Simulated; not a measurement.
Response to strain in Pt

Start from Pt in the fcc (Cu type) structure (space group Fm-3m, No. 225; a = 3.972 Å; relaxed with 0.1 eV smearing). Axes: x, y, z lie along the cube axes.

Strains are applied to the cell and any free atomic positions relax; under biaxial strain the out-of-plane vector relaxes too.

All numbers come from an electronic-structure code, PBE, PAW, cutoff 420 eV, no spin-orbit coupling.

Notes on the quantities. in-plane stress: mean in-plane stress (compression positive).

| variant | in-plane stress | out-of-plane strain |
|---|---|---|
| biaxial strain −2.50 %, plane normal [111], relaxed out of plane | +9.4 GPa | +3.04 % |
| biaxial strain −1.25 %, plane normal [111], relaxed out of plane | +4.2 GPa | +1.49 % |
| biaxial strain −0.83 %, plane normal [111], relaxed out of plane | +2.7 GPa | +0.98 % |
| biaxial strain −0.42 %, plane normal [111], relaxed out of plane | +1.3 GPa | +0.49 % |
| biaxial strain +0.42 %, plane normal [111], relaxed out of plane | -1.3 GPa | -0.48 % |
| biaxial strain +0.83 %, plane normal [111], relaxed out of plane | -2.5 GPa | -0.94 % |
| biaxial strain +1.25 %, plane normal [111], relaxed out of plane | -3.6 GPa | -1.40 % |
| biaxial strain +2.08 %, plane normal [111], relaxed out of plane | -5.7 GPa | -2.27 % |
| biaxial strain +2.50 %, plane normal [111], relaxed out of plane | -6.7 GPa | -2.70 % |

No phonon test of stability was made. All final runs are without spin polarisation. Pt lies near a magnetic instability that expansion can trigger; it was not tested.
